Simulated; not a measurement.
Cells marked so need not be the phases stable at ambient conditions, and some may be hypothetical.

 Where the default PAW files enter, the runs use the earlier of the program's two default sets.

The gap is the functional's own, uncorrected, and κ follows it; spin-orbit coupling is left out. Mid-gap values are interpolated between the computed energies.

A. ZrS₂ (P-3m1, CdI2 type, not sure to be the ambient phase, 3 atoms a cell, 21.8 Å³ an atom, 3 GPa at this level), along the normal of (001)
B. C (lonsdaleite, or hexagonal diamond, not the ambient phase, P6_3/mmc, 4 atoms a cell, 5.7 Å³ an atom), along the normal of (111)
C. MoS2 (P6_3/mmc, 6 atoms a cell, 17.3 Å³ an atom, 3 GPa at this level), along the normal of (001)

**Question.** Order them by mid-gap decay constant of the slowest evanescent state (lowest first) at the level the program with r2SCAN.

**Answer.** A (0.15 1/Å), C (0.21 1/Å), B (0.31 1/Å)
